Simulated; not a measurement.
Here is the system:

```yaml
crystal:
  lattice:
    - [3.20471, 0.00000, 0.00000]
    - [0.00000, 3.20471, 0.00000]
    - [1.60235, 1.60235, 2.26607]
  atoms:
    - { symbol: B, position: [0.00000, 0.00000, 0.00000] }
    - { symbol: P, position: [0.75000, 0.25000, 0.50000] }
```

Space group of this cell: F-43m, zinc blende. The cell is taken as given.

All values below come from r2SCAN (plane waves, PAW).

The current runs along the normal of the first two printed vectors; no spin-orbit coupling. Scaled by the factor s: the length along the current (ions clamped). κ is read at the grid energy nearest mid-gap: 0.45, 0.68 and 0.60 eV above the valence top at s = 0.97, 1.00 and 1.03, on grids with steps of 0.06, 0.08 and 0.08 eV. The meshes follow the cell: 14×14×14 and 10×10 across at s = 0.97, 14×14×14 and 10×10 across at s = 1.00, 12×12×12 and 10×10 across at s = 1.03.

```csv
s,mean pressure (GPa),slowest mid-gap decay constant κ (1/Å)
0.97,6.0,?
1.00,0.5,0.182
1.03,-4.3,0.170
```

Take the slope of the slowest mid-gap decay constant κ against ln s from the two given rows, extrapolate to s = 0.97, and say what the run there gives.

Slope = (0.170 − 0.182) / ln 1.03 = -0.406 1/Å. The line gives 0.182 + (-0.406) × ln 0.97 = 0.194 1/Å. The run gives 0.192 1/Å, 0.002 1/Å under the line. So small a difference can come from the energy grid alone, so it shows no clear curvature.
